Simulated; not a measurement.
The reference is MgO in the rock salt structure (space group Fm-3m, No. 225; a = 4.254 Å). Axes: x, y, z lie along the cube axes.

One thing is altered: uniaxial strain ε_xx = −5.65 %, all other strain components held at zero; the atoms relax in the strained cell.

Levels (PAW): PBE (420 eV, no SOC); r2SCAN (500 eV, no spin-orbit coupling); HSE06 (420 eV, scalar-relativistic without spin-orbit coupling); PBE+SOC (420 eV, spin-orbit coupling included).

One geometry, relaxed with PBE, under each level:

The valence-band top lists the three highest levels at Γ (Kramers pairs under SOC), from the VBM.

```csv
level,band gap,lowest conduction level above the VBM at special points,valence-band top at Γ,electron mass,hole mass,pressure
PBE,4.96 eV,Γ 4.96 eV; N 8.04 eV; M 8.74 eV; X 9.39 eV,"0.00, 0.00, -0.13 eV","0.39 mₑ along x, 0.34 mₑ across (at Γ)",–,11.04 GPa
r2SCAN,…,…,–,–,–,…
HSE06,6.71 eV,Γ 6.71 eV; N 9.82 eV; M 10.45 eV,–,–,–,–
PBE+SOC,4.95 eV,Γ 4.95 eV; N 8.03 eV; M 8.73 eV; X 9.37 eV,"0.00, -0.02, -0.15 eV","0.39 mₑ along x, 0.34 mₑ across (at Γ)","1.9 mₑ along x, 0.67 mₑ across (at Γ)",11.04 GPa
```

Q: Give the withheld r2SCAN results.

A: 
- r2SCAN, band gap: 5.85 eV
- r2SCAN, lowest conduction level above the VBM at special points: Γ 5.85 eV; N 8.95 eV; M 9.63 eV; X 10.29 eV
- r2SCAN, pressure: 5.33 GPa

Single points use the geometry relaxed with PBE. Their cutoffs differ, which shifts pressures a little. Differences between runs with and without spin-orbit coupling are approximate. Effective masses come from finite differences of ±0.01 Å⁻¹. Stability against distortions was not tested. Labels are those of the standard path for the cell's own space group.
